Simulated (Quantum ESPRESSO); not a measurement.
## A self-consistent single point of Ti2H2Pd (I4/mmm, 5 atoms in the cell) with Quantum ESPRESSO

Method of the run: PBEsol, GBRV 1.5 ultrasoft (PBESOL) pseudopotentials (plane waves; Quantum ESPRESSO).

The input file:

```fortran
&CONTROL
  calculation = 'scf',
  prefix = 'run',
  outdir = './work',
  pseudo_dir = './',
  tprnfor = .true.,
  tstress = .true.,
/
&SYSTEM
  ibrav = 0,
  nat = 5,
  ntyp = 3,
  ecutwfc = 50,
  ecutrho = 400,
  occupations = 'smearing',
  smearing = 'marzari-vanderbilt',
  degauss = 0.0073499,
/
&ELECTRONS
  conv_thr = 1.0d-10,
  mixing_beta = 0.5,
/
ATOMIC_SPECIES
Ti    47.8670  ti_pbesol_v1.4.uspp.F.UPF
H      1.0080  h_pbesol_v1.4.uspp.F.UPF
Pd   106.4200  pd_pbesol_v1.4.uspp.F.UPF
ATOMIC_POSITIONS {crystal}
Ti    0.659680000    0.659680000    0.000000000
Ti    0.340320000    0.340320000    0.000000000
H     0.186130000    0.186130000    0.000000000
H     0.813870000    0.813870000    0.000000000
Pd    0.000000000    0.000000000    0.000000000
K_POINTS {automatic}
10 10 10  0 0 0
CELL_PARAMETERS {angstrom}
  -1.429500000     1.429500000     6.266405000
   1.429500000    -1.429500000     6.266405000
   1.429500000     1.429500000    -6.266405000
```

Log, with long lists cut:

```
     Message from routine setup:
     using ibrav=0 with symmetry is DISCOURAGED, use correct ibrav instead
     G-vector sticks info
     --------------------
     sticks:   dense  smooth     PW     G-vecs:    dense   smooth      PW
     Sum        2887    1433    547                46811    16469    3889

     bravais-lattice index     =            0
     lattice parameter (alat)  =      12.4428  a.u.
     unit-cell volume          =     345.6554 (a.u.)^3
     number of atoms/cell      =            5
     number of atomic types    =            3
     number of electrons       =        42.00
     number of Kohn-Sham states=           25
     kinetic-energy cutoff     =      50.0000  Ry
     charge density cutoff     =     400.0000  Ry
     scf convergence threshold =      1.0E-10
     mixing beta               =       0.5000
     number of iterations used =            8  plain     mixing
     Exchange-correlation= SLA  PW   PSX  PSC
                           (   1   4  10   8   0   0   0)

     crystal axes: (cart. coord. in units of alat)
               a(1) = (  -0.217103   0.217103   0.951700 )
               a(2) = (   0.217103  -0.217103   0.951700 )
               a(3) = (   0.217103   0.217103  -0.951700 )

     reciprocal axes: (cart. coord. in units 2 pi/alat)
               b(1) = (  0.000000  2.303055  0.525376 )
               b(2) = (  2.303055  0.000000  0.525376 )
               b(3) = (  2.303055  2.303055  0.000000 )

     ./ti_pbesol_v1.4.uspp.F.UPF
     Pseudo is Ultrasoft + core correction, Zval = 12.0
     Using radial grid of  851 points,  6 beta functions with:
     Q(r) pseudized with  6 coefficients,  rinner =    1.000   1.000   1.000
                                                       1.000   1.000

     ./h_pbesol_v1.4.uspp.F.UPF
     Pseudo is Ultrasoft, Zval =  1.0
     Using radial grid of  615 points,  2 beta functions with:
     Q(r) pseudized with  8 coefficients,  rinner =    0.700

     ./pd_pbesol_v1.4.uspp.F.UPF
     Pseudo is Ultrasoft + core correction, Zval = 16.0
     Using radial grid of  887 points,  6 beta functions with:
     Q(r) pseudized with  8 coefficients,  rinner =    1.130   1.130   1.130
                                                       1.130   1.130

     atomic species   valence    mass     pseudopotential
     Ti               12.00    47.86700     Ti( 1.00)
     H                 1.00     1.00800     H ( 1.00)
     Pd               16.00   106.42000     Pd( 1.00)

     16 Sym. Ops., with inversion, found

   Cartesian axes

     site n.     atom                  positions (alat units)
         1        Ti     tau(   1) = (   0.0000000   0.0000000   1.2556347  )
         2        Ti     tau(   2) = (   0.0000000   0.0000000   0.6477650  )
         3        H      tau(   3) = (   0.0000000   0.0000000   0.3542798  )
         4        H      tau(   4) = (   0.0000000   0.0000000   1.5491199  )
         5        Pd     tau(   5) = (   0.0000000   0.0000000   0.0000000  )

     number of k points=   102  Marzari-Vanderbilt smearing, width (Ry)=  0.0073

     Number of k-points >= 100: set verbosity='high' to print them.

     Dense  grid:    46811 G-vectors     FFT dimensions: (  80,  80,  80)

     Smooth grid:    16469 G-vectors     FFT dimensions: (  60,  60,  60)

     Initial potential from superposition of free atoms

     starting charge      39.4999, renormalised to      42.0000

     negative rho (up, down):  8.001E-02 0.000E+00

     Self-consistent Calculation

     iteration #  1     ecut=    50.00 Ry     beta= 0.50
     Davidson diagonalization with overlap
     ethr =  1.00E-02,  avg # of iterations =  3.2

     negative rho (up, down):  7.044E-02 0.000E+00

     total energy              =    -400.16442478 Ry
     estimated scf accuracy    <      62.26896172 Ry

     iteration #  2     ecut=    50.00 Ry     beta= 0.50
     Davidson diagonalization with overlap
     ethr =  1.00E-02,  avg # of iterations = 10.3

     negative rho (up, down):  6.923E-02 0.000E+00

     total energy              =    -422.69711736 Ry
     estimated scf accuracy    <     209.23372107 Ry

     iteration #  3     ecut=    50.00 Ry     beta= 0.50
     Davidson diagonalization with overlap
     ethr =  1.00E-02,  avg # of iterations =  5.1

     negative rho (up, down):  7.713E-02 0.000E+00

     total energy              =    -439.48355470 Ry
     estimated scf accuracy    <      18.72722976 Ry

   [... 14 blocks of this kind left out ...]

     iteration # 18     ecut=    50.00 Ry     beta= 0.50
     Davidson diagonalization with overlap
     ethr =  6.61E-12,  avg # of iterations =  2.2

     negative rho (up, down):  7.783E-02 0.000E+00

     total energy              =    -439.43063617 Ry
     estimated scf accuracy    <          2.1E-10 Ry

     iteration # 19     ecut=    50.00 Ry     beta= 0.50
     Davidson diagonalization with overlap
     ethr =  4.97E-13,  avg # of iterations =  4.7

     negative rho (up, down):  7.783E-02 0.000E+00

     End of self-consistent calculation

     Number of k-points >= 100: set verbosity='high' to print the bands.

     the Fermi energy is    15.1731 ev

!    total energy              =    -439.43063617 Ry
     estimated scf accuracy    <          1.0E-11 Ry
     smearing contrib. (-TS)   =       0.00004725 Ry
     internal energy E=F+TS    =    -439.43068342 Ry

     The total energy is F=E-TS. E is the sum of the following terms:
     one-electron contribution =    -133.51903325 Ry
     hartree contribution      =      88.97061224 Ry
     xc contribution           =     -68.42847983 Ry
     ewald contribution        =    -326.45378258 Ry

     convergence has been achieved in  19 iterations

     negative rho (up, down):  7.783E-02 0.000E+00

     Forces acting on atoms (cartesian axes, Ry/au):

     atom    1 type  1   force =    -0.00000000    0.00000000   -0.00497691
     atom    2 type  1   force =     0.00000000    0.00000000    0.00497691
     atom    3 type  2   force =    -0.00000000    0.00000000   -0.00058335
     atom    4 type  2   force =     0.00000000    0.00000000    0.00058335
     atom    5 type  3   force =    -0.00000000   -0.00000000    0.00000000

     Total force =     0.007087     Total SCF correction =     0.000008

     negative rho (up, down):  7.783E-02 0.000E+00
          total   stress  (Ry/bohr**3)                   (kbar)     P=      -69.31
  -0.00046774  -0.00000000   0.00000000          -68.81       -0.00        0.00
  -0.00000000  -0.00046774   0.00000000           -0.00      -68.81        0.00
   0.00000000   0.00000000  -0.00047796            0.00        0.00      -70.31

   JOB DONE.
```

The run converged in 19 iterations.

The starting cell comes from a database of computed structures (which also holds hypothetical and non-ambient phases and stackings), without a prior relaxation at this level. Spin polarisation is off. With a pressure of about -7 GPa the cell is away from its equilibrium volume at this level.

Cost on one core of a shared machine: roughly 10 min.
